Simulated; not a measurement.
```yaml
crystal:
  lattice:
    - [15.50000, 0.00000, 0.00000]
    - [0.00000, 17.00000, 0.00000]
    - [0.00000, 0.00000, 2.53950]
  atoms:
    - { symbol: C, position: [0.41962, 0.47453, 0.00000] }
    - { symbol: C, position: [0.41962, 0.52547, 0.50000] }
    - { symbol: C, position: [0.50000, 0.36964, 0.50000] }
    - { symbol: C, position: [0.50000, 0.42028, 0.00000] }
    - { symbol: C, position: [0.50000, 0.57972, 0.50000] }
    - { symbol: C, position: [0.50000, 0.63036, 0.00000] }
    - { symbol: C, position: [0.58038, 0.47453, 0.00000] }
    - { symbol: C, position: [0.58038, 0.52547, 0.50000] }
    - { symbol: H, position: [0.36126, 0.43707, 0.00000] }
    - { symbol: H, position: [0.36126, 0.56293, 0.50000] }
    - { symbol: H, position: [0.44284, 0.33081, 0.50000] }
    - { symbol: H, position: [0.55716, 0.33081, 0.50000] }
    - { symbol: H, position: [0.44284, 0.66919, 0.00000] }
    - { symbol: H, position: [0.55716, 0.66919, 0.00000] }
    - { symbol: H, position: [0.63874, 0.43707, 0.00000] }
    - { symbol: H, position: [0.63874, 0.56293, 0.50000] }
```

Levels: PBE (plane waves to 420 eV, PAW); r2SCAN (plane waves to 500 eV, PAW); the program with HSE06. Unmarked values and the geometry are of the first. Mesh 1×1×12. No spin polarisation. One-dimensional cell, images about 11 Å apart. A model structure. Symmetry and one short period hold its shape; lower forms weren't sought. HSE06 ran on a 1×1×7 mesh and at PBE's edge points. Buckling under compression is shut out by symmetry and the short period.

Task: Say what this body is, and give its properties.

Result: H-capped diamond nanowire along [110], 8 atoms a period besides the caps. An idealised model, cut from the bulk lattice.
```
Item                                                                             Value
-----------------------------------------------  -------------------------------------
largest distance between nuclei across the axis                                 6.02 Å
energy over the bulk C and H2 molecule           -329 meV per atom other than the caps
PBE gap                                                           4.27 eV, direct at Γ
electron mass along the axis (PBE)                                              1.3 mₑ
hole mass along the axis (PBE)                                                 0.27 mₑ
r2SCAN gap at this geometry                                                    4.84 eV
HSE06 gap at this geometry                                                     5.16 eV
axial stiffness dF/dε                                                           216 nN
```
